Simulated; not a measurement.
The parent structure is KTaO3 in the cubic perovskite structure (space group Pm-3m, No. 221).

```yaml
crystal:
  lattice:
    - [3.95200, 0.00000, 0.00000]
    - [0.00000, 3.95200, 0.00000]
    - [0.00000, 0.00000, 3.95200]
  atoms:
    - { symbol: K, position: [0.00000, 0.00000, 0.00000] }
    - { symbol: Ta, position: [0.50000, 0.50000, 0.50000] }
    - { symbol: O, position: [0.50000, 0.00000, 0.50000] }
    - { symbol: O, position: [0.00000, 0.50000, 0.50000] }
    - { symbol: O, position: [0.50000, 0.50000, 0.00000] }
```

Cartesian axes are those of the cell as printed.

All numbers come from Kohn–Sham DFT with the LDA functional, run with PAW and 420 eV plane waves, scalar-relativistic without spin-orbit coupling.

For the base:

| Item | Result |
|---|---|
| Pressure | -0.1 kbar |
| Smallest direct gap | 2.73 eV |
| Band gap | 2.13 eV |

The change: compressive biaxial strain of 1.50 % in the plane normal to [111], as in epitaxy on a mismatched substrate; the out-of-plane cell vector and the atoms relax.

Problem. What does the calculation give for the pressure after the change?

Solution. The pressure (mean of the normal stresses, compression positive) grows by 38.7 kbar (-0.1 kbar → 38.6 kbar).

Problem. Estimate the effect on the energy relative to the base.

Solution. The energy increases by 6.6 meV/atom.

Problem. What happens to the ratio −ε⊥/ε∥?

Solution. The ratio −ε⊥/ε∥ is 0.88.

Problem. What does the calculation give for the smallest direct gap after the change?

Solution. The smallest direct gap falls by 0.06 eV, from 2.73 eV to 2.67 eV.

Problem. What happens to the band gap?

Solution. The band gap shrinks by 0.01 eV, from 2.13 eV to 2.12 eV.

With Ta present, leaving out spin-orbit coupling can change the band edges. No phonon test of stability was made.
